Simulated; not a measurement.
The reference is HfO$_{2}$ in the CdI2 type structure (space group P-3m1, No. 164; a = 3.240 Å, c = 4.663 Å; a hypothetical phase, not in the database extracts checked; layered, stacked along the Cartesian z axis).

(Cell as relaxed with PBE-D3(BJ).)

Levels (PAW, earlier PAW set): PBE-D3(BJ) (420 eV, no SOC); r2SCAN+rVV10 (500 eV, no spin-orbit coupling).

Each level relaxes its own structure.

```csv
base,PBE-D3(BJ),r2SCAN+rVV10
volume per atom,14.13 Å³,13.70 Å³
lattice parameter a,324.0 pm,322.7 pm
band gap,4.48 eV,4.92 eV
```

The change: holes 2.0×10^22 cm⁻³, on a uniform background at fixed cell, with the atoms relaxed. The runs are not spin-polarised; holes this dense in a narrow oxygen band could turn magnetic, which was not tried.

| quantity | PBE-D3(BJ) | r2SCAN+rVV10 |
|---|---|---|
| gap between the host's bands | 5.25 eV | 5.70 eV |
| Fermi level relative to the doped band's edge (positive inside the band; to 0.05 eV) | +0.25 eV | +0.25 eV |
| gap character | indirect, K–Γ (65 % along) → M | indirect, K–Γ (71 % along) → M |

PBE-D3(BJ)'s gap between the host's bands lies 0.45 eV below r2SCAN+rVV10's; the two agree on the Fermi level from band edge and gap character. Neither level is exact; r2SCAN+rVV10 is the comparison here, not a measurement.

Charged cell with a jellium background: band edges are those of the host's band count, energies are not comparable with the neutral cell, and many-body gap narrowing is missing. Spin-orbit coupling, missing from the scalar runs, can matter with Hf. No phonon test of stability was made.
